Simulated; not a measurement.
Take AlAs in the zinc blende structure (space group F-43m, No. 216; a = 5.6765 Å) as the base.

It is then changed as follows: hydrostatic tension (pressure −2 GPa).

Computed with r2SCAN (PAW; 500 eV plane waves; no SOC), earlier PAW set.

Base, band edges from the VBM (valence, conduction): X -2.22, 1.81; W -2.85, 4.72; L -0.85, 2.62; Γ 0.00, 2.63; K -1.84, 2.64; U -1.84, 2.64 eV.

Give the band edges at the high-symmetry points of the new zone, measured from its valence-band maximum.


```csv
point,valence edge (eV),conduction edge (eV)
Γ,0.00,2.40
X,-2.16,1.85
U,-1.79,2.64
K,-1.79,2.64
L,-0.83,2.51
W,-2.76,4.71
```

The gap is 1.85 eV, indirect, Γ → X.

Load acts through the strain it causes; cell and atoms are relaxed under it. Stability against distortions was not tested.
